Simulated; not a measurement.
A geometry from early in the relaxation of a constructed model of the (111)B surface of zinc-blende BP, P-terminated, 2x2 In adatom at T4 (bottom of the slab: 3 H on 4 bottom sites).

```
CELL_PARAMETERS angstrom
      6.43241     0.00000     0.00000
     -3.21621     5.57063     0.00000
      0.00000     0.00000    30.50000
ATOMIC_POSITIONS crystal
  B  0.33333 0.16667 0.30728
  B  0.83333 0.16667 0.30728
  B  0.33333 0.66667 0.30728
  B  0.83333 0.66667 0.30728
  P  0.16667 0.33333 0.32880
  P  0.66667 0.33333 0.32880
  P  0.16667 0.83333 0.32880
  P  0.66667 0.83333 0.32880
  B  0.16667 0.33333 0.39338
  B  0.66667 0.33333 0.39338
  B  0.16667 0.83333 0.39338
  B  0.66667 0.83333 0.39338
  P  0.00000 0.00000 0.41490
  P  0.50000 0.00000 0.41490
  P  0.00000 0.50000 0.41490
  P  0.50000 0.50000 0.41490
  B  0.00000 0.00000 0.47947
  B  0.50000 0.00000 0.47947
  B  0.00000 0.50000 0.47947
  B  0.50000 0.50000 0.47947
  P  0.33333 0.16667 0.50100
  P  0.83333 0.16667 0.50100
  P  0.33333 0.66667 0.50100
  P  0.83333 0.66667 0.50100
  B  0.33333 0.16667 0.56557
  B  0.83333 0.16667 0.56557
  B  0.33333 0.66667 0.56557
  B  0.83333 0.66667 0.56557
  P  0.16667 0.33333 0.58710
  P  0.66667 0.33333 0.58710
  P  0.16667 0.83333 0.58710
  P  0.66667 0.83333 0.58710
  B  0.16667 0.33333 0.65167
  B  0.66667 0.33333 0.65167
  B  0.16667 0.83333 0.65167
  B  0.66667 0.83333 0.65167
  P  0.00000 0.00000 0.67320
  P  0.50000 0.00000 0.67320
  P  0.00000 0.50000 0.67320
  P  0.50000 0.50000 0.67320
  H  0.33333 0.16667 0.26760
  H  0.83333 0.16667 0.26760
  H  0.33333 0.66667 0.26760
  In 0.16667 0.83333 0.73240
```

Set-up: 44 atoms, 14.2 Å thick at the start with caps and adatoms; mesh 4x4x1; 0.025 eV smearing; dipole correction on; one frame; held to the start's symmetry, so lower structures may exist; no spin, no spin-orbit, no U.

**Question.** Which of the free atoms feel forces over three tenths of the largest in PBE, and what are they? Held atoms (counted from 1): 9, 10, 11, 12, 13, 14, 15, 16.

**Answer.** 

```tsv
atom	Fx (eV/Å)	Fy	Fz
B4	0.01	0.00	3.40
In44	0.00	0.00	1.73
P7	0.21	0.12	-1.56
P6	0.00	-0.26	-1.55
P8	-0.22	0.13	-1.55
B35	0.00	0.00	-1.32
```
